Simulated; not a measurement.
# Response to strain in KCl

Base system: KCl in the rock salt structure (space group Fm-3m, No. 225).

```
CELL_PARAMETERS angstrom
      0.00000     3.19072     3.19072
      3.19072     0.00000     3.19072
      3.19072     3.19072     0.00000
ATOMIC_POSITIONS crystal
  K  0.00000 0.00000 0.00000
  Cl 0.50000 0.50000 0.50000
```

Cartesian axes are those of the cell as printed.

Strains are applied to the cell and any free atomic positions relax; under biaxial strain the out-of-plane vector relaxes too.

All numbers come from PBE, spin-orbit coupling left out.

Candidates:
(a) biaxial strain −0.83 %, plane normal [111], relaxed out of plane
(b) biaxial strain +2.08 %, plane normal [111], relaxed out of plane
(c) biaxial strain +1.25 %, plane normal [111], relaxed out of plane
(d) biaxial strain −1.25 %, plane normal [111], relaxed out of plane
(e) biaxial strain −0.42 %, plane normal [111], relaxed out of plane

Q: Order them by out-of-plane strain, lowest first.

A: (b) biaxial strain +2.08 %, plane normal [111], relaxed out of plane (-1.99 %), (c) biaxial strain +1.25 %, plane normal [111], relaxed out of plane (-1.18 %), (e) biaxial strain −0.42 %, plane normal [111], relaxed out of plane (+0.40 %), (a) biaxial strain −0.83 %, plane normal [111], relaxed out of plane (+0.78 %), (d) biaxial strain −1.25 %, plane normal [111], relaxed out of plane (+1.17 %)

Whether these cells are dynamically stable was not tested.
